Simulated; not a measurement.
## Response to strain in Cu2Se

The parent structure is Cu$_{2}$Se (space group F-43m, No. 216; a = 5.692 Å; relaxed with 0.1 eV smearing). Axes: x, y, z lie along the cube axes.

Strains are applied to the cell and any free atomic positions relax; under biaxial strain the out-of-plane vector relaxes too.

The values are results of Kohn–Sham DFT with the PBEsol functional, run with PAW and 420 eV plane waves, no spin-orbit coupling, not measurements.

Notes on the quantities. pressure: mean of the normal stresses, compression positive; energy relative to the base: free energy F.

| change | shortest interatomic distance | pressure | energy relative to the base |
|---|---|---|---|
| base | 246.5 pm | 0.0 GPa | 0 meV/atom |
| biaxial strain +3.54 %, plane normal [001], relaxed out of plane | 246.8 pm | 0.6 GPa | -3.8 meV/atom |
| isotropic strain −3.32 % | 238.3 pm | 13.7 GPa | +57 meV/atom |
| uniaxial strain ε_yy = −5.00 % | 242.4 pm | 6.1 GPa | +13 meV/atom |
| uniaxial strain ε_zz = −0.36 % | 246.2 pm | 0.4 GPa | +0.1 meV/atom |
| tensor shear ε_xy = +0.89 % | 245.2 pm | 0.0 GPa | -0.3 meV/atom |

Whether these cells are dynamically stable was not tested. The final runs are not spin-polarised. Under biaxial strain +3.54 %, plane normal [001], relaxed out of plane and tensor shear ε_xy = +0.89 % the cell ends below the base's energy or with stress of the wrong sign: the atoms slid into a distortion or the cell is elastically unstable, so the base is not a stable minimum at this level.
